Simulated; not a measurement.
rock salt SrTe, (001) cell, strained to PbTe -3.0% (held in plane at the lattice of PbTe strained by -3 %): strain -5.17 and -5.17 % in plane, +1.54 % along the normal after relaxing.

```xyz
4
Lattice="4.5059 0.0000 0.0000 0.0000 4.5059 0.0000 0.0000 0.0000 6.8232" Properties=species:S:1:pos:R:3 pbc="T T T"
Sr     0.0000     0.0000     0.0000
Te     2.2530     2.2530     0.0000
Sr     2.2530     2.2530     3.4116
Te     0.0000     0.0000     3.4116
```

Methods: PBE (plane waves to 420 eV, PAW); r2SCAN (plane waves to 500 eV, PAW); PBE with spin-orbit coupling (plane waves to 420 eV, PAW); HSE06 (plane waves to 420 eV, PAW); HSE06 with spin-orbit coupling (plane waves to 420 eV, PAW). Geometries and values that name no level are of the first. Values not marked SOC have no spin–orbit coupling. Its k-point mesh 7×7×5, Fermi–Dirac width 0.01 eV. HSE06 ran on meshes of its own (5×5×3, 4×4×3); its edges and gaps are taken over the mesh and over extra points off it, mostly where PBE has its edges.

All levels ran on one geometry.

```
level       mesh  gap (eV)  valence edge over the mean potential (eV)  conduction edge (eV)
---------  -----  --------  -----------------------------------------  --------------------
PBE        7×7×5      1.50                                       2.68                  4.18
r2SCAN     7×7×5      1.90                                       2.46                  4.36
HSE06      5×5×3       [?]                                        [?]                   [?]
PBE+SOC    7×7×5      1.21                                       2.97                  4.18
HSE06+SOC  4×4×3       [?]                                        [?]                   [?]
```

Task: Fill in the missing entries.

Result: 
- HSE06, gap (eV): 2.22
- HSE06, valence edge over the mean potential (eV): 2.18
- HSE06, conduction edge (eV): 4.40
- HSE06+SOC, gap (eV): 1.90
- HSE06+SOC, valence edge over the mean potential (eV): 2.50
- HSE06+SOC, conduction edge (eV): 4.40
